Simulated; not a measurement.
Starting structure for the (11-21) surface of bulk hexagonal BN (AA') in its 1x1 cell (cut with top plane B + N, bottom plane B + N), outermost plane spacing 0.62 Å in the ideal cut.

```xyz
38
Lattice="4.3413 0.0000 0.0000 2.1706 6.7386 0.0000 0.0000 0.0000 27.5000" Properties=species:S:1:pos:R:3 pbc="T T T"
B      3.6177     5.1122     8.2089
N      5.0648     5.1122     8.2089
B      0.7235     1.8594     8.8246
N      3.6177     1.8594     8.8246
B      5.7884     5.3453     9.4402
N      2.8942     5.3453     9.4402
B      2.8942     2.0925    10.0559
N      1.4471     2.0925    10.0559
B      3.6177     5.5783    10.6716
N      5.0648     5.5783    10.6716
B      5.0648     2.3256    11.2873
N      3.6177     2.3256    11.2873
B      5.7884     5.8114    11.9030
N      2.8942     5.8114    11.9030
B      2.8942     2.5587    12.5186
N      1.4471     2.5587    12.5186
B      3.6177     6.0445    13.1343
N      5.0648     6.0445    13.1343
B      5.0648     2.7917    13.7500
N      3.6177     2.7917    13.7500
B      5.7884     6.2776    14.3657
N      2.8942     6.2776    14.3657
B      2.8942     3.0248    14.9814
N      1.4471     3.0248    14.9814
B      3.6177     6.5106    15.5970
N      5.0648     6.5106    15.5970
B      5.0648     3.2579    16.2127
N      3.6177     3.2579    16.2127
B      3.6177     0.0051    16.8284
N      0.7235     0.0051    16.8284
B      2.8942     3.4910    17.4441
N      1.4471     3.4910    17.4441
B      1.4471     0.2382    18.0598
N      2.8942     0.2382    18.0598
B      5.0648     3.7240    18.6754
N      3.6177     3.7240    18.6754
B      3.6177     0.4713    19.2911
N      0.7235     0.4713    19.2911
```

All values below come from PBE with D3(BJ) dispersion (plane waves to 420 eV, PAW).

Set-up: 38 atoms, B19N19, 11.1 Å thick at the start; mesh 6x4x1; 0.025 eV smearing; dipole correction on; all atoms relaxed; symmetry of the start imposed; no spin, no spin-orbit, no U.

**Question.** Which atoms move most when this structure relaxes, how far, and what energy is gained?

**Answer.** the energy falls by 5.13 eV. Moves over a fifth of the largest (Å, atoms counted from 1):

| atom | Δx | Δy | Δz |
|---|---|---|---|
| B1 | 0.26 | -0.04 | 0.28 |
| B37 | 0.26 | 0.04 | -0.28 |
| B3 | -0.26 | 0.11 | 0.26 |
| B35 | -0.26 | -0.11 | -0.26 |
| N2 | 0.07 | -0.14 | -0.06 |
| N38 | 0.07 | 0.14 | 0.06 |
| N4 | -0.07 | 0.03 | -0.09 |
| N36 | -0.07 | -0.03 | 0.09 |
| B5 | 0.01 | -0.05 | -0.07 |
| B33 | 0.01 | 0.05 | 0.06 |

Path of the relaxation:

| step | E − E_final (eV) | largest force component (eV/Å) |
|---|---|---|
| 1 | 5.132 | 6.456 |
| 2 | 1.558 | 3.312 |
| 3 | 0.315 | 2.255 |
| 4 | 0.025 | 0.404 |
| 5 | 0.002 | 0.095 |
| 6 | 0.001 | 0.024 |
| 7 | 0.000 | 0.006 |
